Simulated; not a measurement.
**Thickness series in As**

The parent structure is As in the A7 type structure (space group R-3m, No. 166; layered).

```xyz
2
Lattice="1.8727 1.0812 3.2515 -1.8727 1.0812 3.2515 0.0000 -2.1624 3.2515" Properties=species:S:1:pos:R:3 pbc="T T T"
As     0.0000     0.0000     2.2703
As     0.0000     0.0000     7.4842
```

Free-standing slabs (2 atom(s) a layer) normal to the stacking axis with 15 Å of vacuum; in-plane cell relaxed.

Computed with PBEsol-D3(BJ), scalar-relativistic without spin-orbit coupling.

Notes on the quantities. excess energy per area of both faces: slab less bulk energy over the cell's area: twice a surface energy; uncertain by up to 0.08 J/m².

```json
[
 {"variant": "base", "shortest interatomic distance": "2.517 Å", "excess energy per area of both faces": "–", "thickness between the outermost nuclei": "–", "band gap": "zero", "in-plane lattice parameter a": "3.745 Å"},
 {"variant": "1 layer", "shortest interatomic distance": "2.464 Å", "excess energy per area of both faces": "0.97 J/m²", "thickness between the outermost nuclei": "1.40 Å", "band gap": "1.40 eV", "in-plane lattice parameter a": "3.517 Å"},
 {"variant": "2 layers", "shortest interatomic distance": "2.485 Å", "excess energy per area of both faces": "1.17 J/m²", "thickness between the outermost nuclei": "4.78 Å", "band gap": "zero", "in-plane lattice parameter a": "3.628 Å"},
 {"variant": "3 layers", "shortest interatomic distance": "2.487 Å", "excess energy per area of both faces": "1.2 J/m²", "thickness between the outermost nuclei": "8.13 Å", "band gap": "zero", "in-plane lattice parameter a": "3.661 Å"}
]
```

The excess energy carries the mismatch between the slab's and the bulk's meshes. Whether these cells are dynamically stable was not tested.
